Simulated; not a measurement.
**hcp Zr (1 1 0) on monoclinic HfO2 (1 0 0) (film strained to the substrate, faces as cut)**

A periodic stack without vacuum, hcp Zr (1 1 0) on monoclinic HfO2 (1 0 0) (film strained to the substrate, faces as cut): substrate slab O20Hf8, film Zr12, surface cells [[0, 1], [-1, 0]] and [[0, 1], [-1, 0]], film strained by -4.4 and +0.8 %, faces O/O and Zr/Zr as cut (like faces can put a slab off its formula).

The start was prepared with a machine-learned potential, and the result is one local minimum, with the in-plane cell held and forces under 0.04 eV/Å; the film can end far from its bulk form.

Computed with PBE (plane waves to 420 eV, PAW). Scalar-relativistic, without spin–orbit coupling; the runs are not spin-polarised; PBE gaps are too small against experiment. Its k-point mesh 5×5×1, Fermi–Dirac width 0.05 eV.

| Item | Result |
|---|---|
| interface area | 27.9 Å² |
| period | 20.62 Å |
| gaps between the outermost planes at the two interfaces | 0.44 and 0.45 Å |
| O–Zr contacts across the interfaces within 1.22 times the sum of covalent radii | 20, mean 2.26 Å |
| Hf–Zr contacts across the interfaces within 1.22 times the sum of covalent radii | 18, mean 3.65 Å |

```yaml
crystal:
  lattice:
    - [5.35149, -0.00012, -0.15792]
    - [-0.00055, 5.21194, -0.02756]
    - [-2.46973, 2.49855, 20.68603]
  atoms:
    - { symbol: O, position: [0.38605, 0.84284, 0.04718] }
    - { symbol: O, position: [0.72302, 0.17350, 0.00825] }
    - { symbol: O, position: [0.22551, 0.39840, 0.00906] }
    - { symbol: O, position: [0.89857, 0.71409, 0.04529] }
    - { symbol: Hf, position: [0.23343, 0.52850, 0.10043] }
    - { symbol: Hf, position: [0.79833, 0.40238, 0.21116] }
    - { symbol: Hf, position: [0.29632, 0.98049, 0.21177] }
    - { symbol: Hf, position: [0.72576, 0.95723, 0.10104] }
    - { symbol: O, position: [0.34735, 0.73166, 0.29649] }
    - { symbol: O, position: [0.65437, 0.08910, 0.26234] }
    - { symbol: O, position: [0.15361, 0.24849, 0.26211] }
    - { symbol: O, position: [0.84836, 0.57247, 0.29669] }
    - { symbol: O, position: [0.48961, 0.21935, 0.14365] }
    - { symbol: O, position: [0.52874, 0.70045, 0.16920] }
    - { symbol: O, position: [0.02776, 0.72331, 0.16811] }
    - { symbol: O, position: [0.98940, 0.22659, 0.14151] }
    - { symbol: Hf, position: [0.20350, 0.41837, 0.34769] }
    - { symbol: Hf, position: [0.76818, 0.29225, 0.45839] }
    - { symbol: Hf, position: [0.27587, 0.86359, 0.45778] }
    - { symbol: Hf, position: [0.70547, 0.84018, 0.34705] }
    - { symbol: O, position: [0.27890, 0.64737, 0.55067] }
    - { symbol: O, position: [0.61584, 0.97771, 0.51165] }
    - { symbol: O, position: [0.10344, 0.10697, 0.51346] }
    - { symbol: O, position: [0.77650, 0.42185, 0.54982] }
    - { symbol: O, position: [0.47272, 0.12016, 0.38965] }
    - { symbol: O, position: [0.51222, 0.60141, 0.41514] }
    - { symbol: O, position: [0.01234, 0.59421, 0.41728] }
    - { symbol: O, position: [0.97372, 0.09748, 0.39066] }
    - { symbol: Zr, position: [0.92263, 0.77815, 0.57475] }
    - { symbol: Zr, position: [0.41255, 0.26338, 0.57214] }
    - { symbol: Zr, position: [0.47351, 0.72313, 0.66579] }
    - { symbol: Zr, position: [0.90572, 0.23464, 0.66347] }
    - { symbol: Zr, position: [0.03597, 0.68317, 0.74142] }
    - { symbol: Zr, position: [0.42912, 0.18801, 0.73406] }
    - { symbol: Zr, position: [0.57331, 0.63254, 0.82455] }
    - { symbol: Zr, position: [0.96660, 0.13628, 0.81748] }
    - { symbol: Zr, position: [0.09624, 0.58533, 0.89542] }
    - { symbol: Zr, position: [0.52841, 0.09714, 0.89288] }
    - { symbol: Zr, position: [0.58915, 0.55736, 0.98661] }
    - { symbol: Zr, position: [0.07886, 0.04243, 0.98401] }
```
